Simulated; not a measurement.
Take BaTiO3 in the cubic perovskite structure (space group Pm-3m, No. 221; a = 4.019 Å) as the base. Axes: x, y, z lie along the cube axes.

Calculations: PBE (plane waves to 420 eV, PAW, scalar-relativistic without spin-orbit coupling).

Before the change:

| Item | Value |
|---|---|
| Band gap | 1.78 eV |

It is then changed as follows: biaxial strain +2.00 %, plane normal [111], relaxed out of plane (Cartesian); in-plane vectors clamped, the third vector and the atoms free.

How does this affect the in-plane stress, band gap and hole mass?

The mean in-plane stress (compression positive) amounts to -6.7 GPa; the band gap decreases by 0.17 eV (1.78 eV → 1.61 eV); the hole mass amounts to 2.2 mₑ out of plane, 1.0 mₑ in plane (at R).

Masses are band curvatures over ±0.01 Å⁻¹ around the edge. No phonon test of stability was made. All final runs are without spin polarisation. Many cubic perovskites are stable only at high temperature; tilts and polar distortions were not tested. This is not the structure that BaTiO3 has at room temperature and ambient pressure.

The program is an electronic-structure code.
